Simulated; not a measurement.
# Pressure series in NbSb2

The reference is NbSb$_{2}$ (space group C2/m, No. 12; a = 10.228 Å, b = 3.615 Å, c = 8.311 Å, α = γ = 90.00°, β = 120.03°).

Cell and atoms are relaxed at each pressure.

Computed with PBEsol (plane waves to 420 eV, PAW, no spin-orbit coupling).

Notes on the quantities. enthalpy: H = E + PV relative to the base's energy.

| change | shortest interatomic distance | enthalpy |
|---|---|---|
| base | 2.791 Å | – |
| pressure 0.3 GPa | 2.788 Å | +0.04 eV/atom |
| pressure 0.7 GPa | 2.784 Å | +0.10 eV/atom |
| pressure 1.5 GPa | 2.776 Å | +0.21 eV/atom |

Load acts through the strain it causes; cell and atoms are relaxed under it. Whether these cells are dynamically stable was not tested. All final runs are without spin polarisation.

The program is a quantum-chemistry and plane-wave code.
